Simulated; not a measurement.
Consider the energy of the reaction as written. Reaction: 4 cell B + 1/2 O2 (gas) → cell A. The sign is products less reactants.

Cell A: a slab of BAs (zinc blende, F-43m) cut along (110), 65 atoms, rectangular cell of 13.60 × 9.62 Å (130.8 Å²), symmetry Pm within 0.02 Å, 6.6 Å thick under 16 Å of vacuum, in-plane vectors held at the crystal's; planes from bottom to top: As8 | B8 | B8As8 × 2 | B7 | BAs8 | O, its two faces unlike (dipole correction applied); added, foreign or displaced atoms, above the top plane and within the planes: O bound to 1 B at 1.26 Å, that B lifted into the top As plane; spin state with PBE: net moment 0.0 μB a cell, k-point mesh 2×3×1.
```yaml
crystal:
  lattice:
    - [13.60283, 0.00000, 0.00000]
    - [0.00000, 9.61865, 0.00000]
    - [0.00000, 0.00000, 22.47822]
  atoms:
    - { symbol: B, position: [0.43809, 0.14665, 0.37234] }
    - { symbol: B, position: [0.31252, 0.36754, 0.42935] }
    - { symbol: B, position: [0.06250, 0.36801, 0.42916] }
    - { symbol: B, position: [0.18760, 0.14778, 0.37240] }
    - { symbol: As, position: [0.18767, 0.99173, 0.43157] }
    - { symbol: As, position: [0.31284, 0.25031, 0.34771] }
    - { symbol: As, position: [0.06250, 0.25139, 0.34749] }
    - { symbol: As, position: [0.43771, 0.99092, 0.43162] }
    - { symbol: B, position: [0.18788, 0.11914, 0.50847] }
    - { symbol: B, position: [0.06250, 0.39730, 0.56497] }
    - { symbol: B, position: [0.31478, 0.39946, 0.56522] }
    - { symbol: B, position: [0.43831, 0.11788, 0.50873] }
    - { symbol: As, position: [0.43738, 0.00050, 0.58986] }
    - { symbol: As, position: [0.06250, 0.24128, 0.50616] }
    - { symbol: As, position: [0.31319, 0.24187, 0.50642] }
    - { symbol: As, position: [0.18756, 0.00127, 0.58979] }
    - { symbol: B, position: [0.43776, 0.64651, 0.37334] }
    - { symbol: B, position: [0.31264, 0.86890, 0.42953] }
    - { symbol: B, position: [0.06250, 0.86977, 0.42973] }
    - { symbol: B, position: [0.18755, 0.64770, 0.37271] }
    - { symbol: As, position: [0.18748, 0.49001, 0.43108] }
    - { symbol: As, position: [0.31287, 0.75039, 0.34825] }
    - { symbol: As, position: [0.06250, 0.75189, 0.34820] }
    - { symbol: As, position: [0.43762, 0.48881, 0.43178] }
    - { symbol: B, position: [0.18724, 0.61735, 0.50769] }
    - { symbol: B, position: [0.06250, 0.89774, 0.56500] }
    - { symbol: B, position: [0.31244, 0.89701, 0.56482] }
    - { symbol: B, position: [0.43674, 0.61469, 0.50862] }
    - { symbol: As, position: [0.43116, 0.51378, 0.59172] }
    - { symbol: As, position: [0.06250, 0.74142, 0.50598] }
    - { symbol: As, position: [0.31197, 0.74084, 0.50602] }
    - { symbol: As, position: [0.18691, 0.50561, 0.59038] }
    - { symbol: B, position: [0.93740, 0.14778, 0.37240] }
    - { symbol: B, position: [0.81248, 0.36754, 0.42935] }
    - { symbol: B, position: [0.56250, 0.36620, 0.43164] }
    - { symbol: B, position: [0.68691, 0.14665, 0.37234] }
    - { symbol: As, position: [0.68729, 0.99092, 0.43162] }
    - { symbol: As, position: [0.81216, 0.25031, 0.34771] }
    - { symbol: As, position: [0.56250, 0.25158, 0.34820] }
    - { symbol: As, position: [0.93733, 0.99173, 0.43157] }
    - { symbol: B, position: [0.68669, 0.11788, 0.50873] }
    - { symbol: B, position: [0.56250, 0.34452, 0.59001] }
    - { symbol: B, position: [0.81022, 0.39946, 0.56522] }
    - { symbol: B, position: [0.93712, 0.11914, 0.50847] }
    - { symbol: As, position: [0.93744, 0.00127, 0.58979] }
    - { symbol: As, position: [0.56250, 0.24288, 0.50737] }
    - { symbol: As, position: [0.81181, 0.24187, 0.50642] }
    - { symbol: As, position: [0.68762, 0.00050, 0.58986] }
    - { symbol: B, position: [0.93745, 0.64770, 0.37271] }
    - { symbol: B, position: [0.81236, 0.86890, 0.42953] }
    - { symbol: B, position: [0.56250, 0.86754, 0.43034] }
    - { symbol: B, position: [0.68724, 0.64651, 0.37334] }
    - { symbol: As, position: [0.68738, 0.48881, 0.43178] }
    - { symbol: As, position: [0.81213, 0.75039, 0.34825] }
    - { symbol: As, position: [0.56250, 0.75049, 0.34855] }
    - { symbol: As, position: [0.93752, 0.49001, 0.43108] }
    - { symbol: B, position: [0.68826, 0.61469, 0.50862] }
    - { symbol: B, position: [0.56250, 0.89638, 0.56514] }
    - { symbol: B, position: [0.81256, 0.89701, 0.56482] }
    - { symbol: B, position: [0.93776, 0.61735, 0.50769] }
    - { symbol: As, position: [0.93809, 0.50561, 0.59038] }
    - { symbol: As, position: [0.56250, 0.73876, 0.50675] }
    - { symbol: As, position: [0.81303, 0.74084, 0.50602] }
    - { symbol: As, position: [0.69384, 0.51378, 0.59172] }
    - { symbol: O, position: [0.56250, 0.28456, 0.63999] }
```

Cell B: a slab of BAs (zinc blende, F-43m) cut along (110), 16 atoms, rectangular cell of 6.80 × 4.81 Å (32.7 Å²), symmetry Pmn2₁ within 0.02 Å, 5.5 Å thick under 16 Å of vacuum, in-plane vectors held at the crystal's; planes from bottom to top: As2 | B2 | B2As2 × 2 | B2 | As2; all atoms within 0.5 Å of the crystal's sites, in a cell too small to show a reconstruction; spin state with PBE: run without spin, k-point mesh 5×6×1.
```
CELL_PARAMETERS angstrom
      6.80142     0.00000     0.00000
      0.00000     4.80933     0.00000
      0.00000     0.00000    21.10106
ATOMIC_POSITIONS crystal
  B  0.87500 0.29118 0.39723
  B  0.62500 0.73234 0.45810
  B  0.12500 0.73234 0.45810
  B  0.37500 0.29118 0.39723
  As 0.37500 0.97756 0.46002
  As 0.62500 0.49891 0.37081
  As 0.12500 0.49891 0.37081
  As 0.87500 0.97756 0.46002
  B  0.37500 0.23234 0.54190
  B  0.12500 0.79118 0.60277
  B  0.62500 0.79118 0.60277
  B  0.87500 0.23234 0.54190
  As 0.87500 0.99891 0.62919
  As 0.12500 0.47756 0.53998
  As 0.62500 0.47756 0.53998
  As 0.37500 0.99891 0.62919
```

Reference: an isolated O2 molecule (triplet) in a box of 11 × 11 × 13 Å.

Plane-wave PAW calculations with the program, its default PAW set, cutoff 420 eV, 500 eV for r2SCAN. The structures are at rest with PBE, within the held lattices; other levels are single points on them. Neutral cells; Fermi-Dirac smearing of at most 0.05 eV in the solids, energies taken to zero width. The lattices are those relaxed with PBE, so at other levels the solids can be strained, which adds to the spread. Larger cells are relaxed from a start prepared with the learned potential CHGNet, on a coarser mesh till forces fall under 0.03 eV/Å, which some starts already meet. A dispersion term (D3(BJ), or D4 for r2SCAN) was computed beside these levels and is taken off wherever the name lacks it. Nuclei at rest; no vibrational terms. No structure search was made; lower ones may exist. No search over spin orders was made beyond those shown. No correction for cell size. The cells' k-point meshes differ in density, so the last digit is unsettled.

Problem. What value does PBE give?

Solution. -1.82 eV, for 4 cell B + 1/2 O2 (gas) → cell A.

Problem. How does the value move with the functional?

Solution. 
| Level | value (eV) | less PBE |
|---|---|---|
| r2SCAN | -1.69 | 0.13 |

The levels shown span 0.13 eV, from PBE (-1.82) to r2SCAN (-1.69).
